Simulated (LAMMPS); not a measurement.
Size series of Ge (diamond structure), shape sphere, heated in steps.

Level of theory: classical MD, pair style tersoff, file SiCGe.tersoff (SiCGe.tersoff-Si(D)-Ge), run in LAMMPS.

```
atoms           melting temperature  energy above bulk  surface mobile from
-----  ----------------------------  -----------------  -------------------
87                                -      0.813 eV/atom               1562 K
163                               -      0.662 eV/atom               1816 K
633    about 2230 K (steps of 36 K)      0.441 eV/atom               2034 K
1436   about 2420 K (steps of 36 K)      0.319 eV/atom               2180 K
```

Caution: in the two smallest particles the potential energy dips on heating as the particle rearranges, so no melting point is read from it. The 633-atom particle shows a dip too, far below its melting temperature. The energy above bulk is the 0 K value, before heating and the rearrangement it brings. The heating is far faster than in a laboratory melting measurement, and the melting temperatures are this potential's: they lie far above the measured melting point of bulk germanium.
